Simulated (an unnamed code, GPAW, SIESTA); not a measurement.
One structure in several programs: ScAu4 (I4/m, 5 atoms in the cell)

Self-consistent single point.

```xyz
5
Lattice="-3.3047 3.3047 2.0330 3.3047 -3.3047 2.0330 3.3047 3.3047 -2.0330" Properties=species:S:1:pos:R:3 pbc="T T T"
Sc     0.0000     0.0000     0.0000
Au     0.6765     1.9642     2.0330
Au     2.6283     1.3405     0.0000
Au     1.3405     3.9812     0.0000
Au     1.9642    -0.6765     2.0330
```

Shared settings, as the unnamed code writes them: kpoints.mp_grid.grid = 4 4 4; scf.occupations.method = fermi_dirac; scf.occupations.width = 0.0073 Ry. Potentials and cutoffs stand in the table.

```tsv
code	model	pressure (GPa)	largest force (eV/Å)	cutoff
SIESTA	GGA PBEsol, numerical atomic orbitals TZP, PseudoDojo PBEsol standard norm-conserving potentials (rewritten from UPF to PSML)	-7.73	0.056	grid 350 Ry
GPAW	PBEsol, GPAW PAW datasets PBEsol (made by gpaw-setup)	-3.08	0.013	850 eV
unnamed code	PBEsol, PAW files made with PBE	-4.51	0.018	default
```

Size of the force on each atom (eV/Å): Sizes of forces hide their directions. These small forces aren't converged with the 4 4 4 mesh: on 6 6 6, those on the gold atoms in GPAW and unnamed-code point largely the other way.

| code | Sc1 | Au2 | Au3 | Au4 | Au5 |
|---|---|---|---|---|---|
| SIESTA | 0.000 | 0.055 | 0.055 | 0.056 | 0.056 |
| GPAW | 0.000 | 0.013 | 0.013 | 0.013 | 0.013 |
| unnamed code | 0.000 | 0.018 | 0.018 | 0.018 | 0.018 |

On the unnamed code's run: spin-orbit coupling is off.

The spread over the programs that give each value: pressure within 4.65 GPa; largest force within 0.043 eV/Å.

SIESTA uses small atom-centred bases, whose incompleteness enters pressures, forces and empty levels differently from a plane-wave cutoff. The unnamed code's pressure is given at a fixed set of plane waves, as the other plane-wave codes print theirs; with its correction for the finite basis it is -4.47 GPa. In the pressure, SIESTA (by 3.94) lies more than 1 GPa from the median of the plane-wave programs.

On the base mesh (6 6 6) the same programs gave: the unnamed code pressure -4.42 GPa; GPAW pressure -2.98 GPa; SIESTA pressure -7.64 GPa.

The starting cell comes from a database of computed structures (which also holds hypothetical and non-ambient phases and stackings), without a prior relaxation at this level.

Left out of this page: CP2K (on another mesh); FLEUR (with a known weakness of the program).

Keys are those of the unnamed code.
